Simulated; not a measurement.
Relaxed 54-atom cells of (Si,Ge) in the diamond type, of low symmetry and near-random order, with the end members in the same type and cell. Left out are ordered and sheared cells and those that changed their type; one cell stands for each fraction.

Calculation: PBE (plane waves to 420 eV, PAW). Spin–orbit coupling is left out; PBE gaps are too small against experiment.

| cell | fraction of Ge | volume (Å³/atom) |
|---|---|---|
| Si | 0 | 20.46 |
| GeSi2 | 0.3333 | withheld |
| Ge37Si17 | 0.6852 | 22.64 |
| Ge22Si5 | 0.8148 | 23.13 |
| Ge | 1 | 23.89 |

Q: Fit y = y0 + (y1 − y0) x − b x (1 − x), with y0 and y1 the end rows to the rows shown by least squares, with x the second column and y the third, and predict the withheld row.

A: The fit gives b = 0.80, with a root-mean-square miss of 0.002 on the rows shown. At x = 0.3333 it predicts 21.43; the run gives 21.44, a miss of -0.01.
